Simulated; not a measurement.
The parent structure is WS$_{2}$ in the 2H-MoS2 type structure (space group P6_3/mmc, No. 194; a = 3.1149 Å, c = 11.7733 Å; layered, stacked along the Cartesian z axis). Axes: x lies along a and z along c of the hexagonal cell.

Level of theory: PBEsol-D3(BJ) (plane waves to 420 eV, PAW, no SOC), earlier PAW set.

Strains are applied to the cell and any free atomic positions relax; under stress the whole cell relaxes.

One change was made to it. Results:

| quantity | base | after |
|---|---|---|
| energy relative to the base (free energy F) | 0 meV/atom | +3.2 meV/atom |
| valence-band top at Γ (three highest levels, from the VBM) | 0.00, -1.26, -1.60 eV | 0.00, -1.27, -1.62 eV |

What was done to the base?
A. tensor shear ε_yz = +2.16 %
B. uniaxial stress, 2 GPa compression along x
C. isotropic strain +1.04 %
D. tensor shear ε_yz = −0.90 %

A, tensor shear ε_yz = +2.16 %. For comparison, the energy relative to the base in the other runs: uniaxial stress, 2 GPa compression along x gives +0.7 meV/atom; tensor shear ε_yz = −0.90 % gives +0.6 meV/atom; isotropic strain +1.04 % gives +4.5 meV/atom.

Spin-orbit coupling, missing from the scalar runs, can matter with W. The levels and masses belong to the bands next to the band gap. Stability under load was not tested beyond the relaxation.

The program is a first-principles code.
